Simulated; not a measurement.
The reference is PbClF (space group P4/nmm, No. 129).

Space group P4/nmm, origin choice 1 (No. 129); a = 4.068 Å, b = 4.068 Å, c = 7.193 Å, α = 90.00°, β = 90.00°, γ = 90.00°

| atom | site | symmetry | x | y | z |
|---|---|---|---|---|---|
| Pb | 2c | 4mm | 0.5000 | 0.0000 | 0.2074 |
| Cl | 2c | 4mm | 0.0000 | 0.5000 | 0.3530 |
| F | 2a | -4m2 | 0.0000 | 0.0000 | 0.0000 |

Levels (PAW): PBEsol (420 eV, no spin-orbit coupling); PBEsol+SOC (420 eV, noncollinear with spin-orbit coupling).

The geometry is relaxed with PBEsol.

- PBEsol smallest direct gap: 3.35 eV
- PBEsol electron mass: 0.31 mₑ along k, 0.50 mₑ across (at Z)
- PBEsol band gap: 3.35 eV
- PBEsol gap character: indirect, Z–R (80 % along) → Z

With PBEsol+SOC at the same geometry, the smallest direct gap shrinks by 0.30 eV, from 3.35 eV to 3.05 eV; the electron mass goes from 0.31 mₑ along k, 0.50 mₑ across (at Z) to 0.34 mₑ along k, 0.60 mₑ across (at Z); the band gap drops by 0.313 eV, from 3.35 eV to 3.03 eV; the gap character stays indirect, Z–R (80 % along) → Z.

Single points use the geometry relaxed with PBEsol. The spin-orbit shifts are approximate. With Pb present, leaving out spin-orbit coupling can change the band edges. Effective masses come from finite differences of ±0.01 Å⁻¹. Along k means along the line from Γ to the band edge. Whether these cells are dynamically stable was not tested.
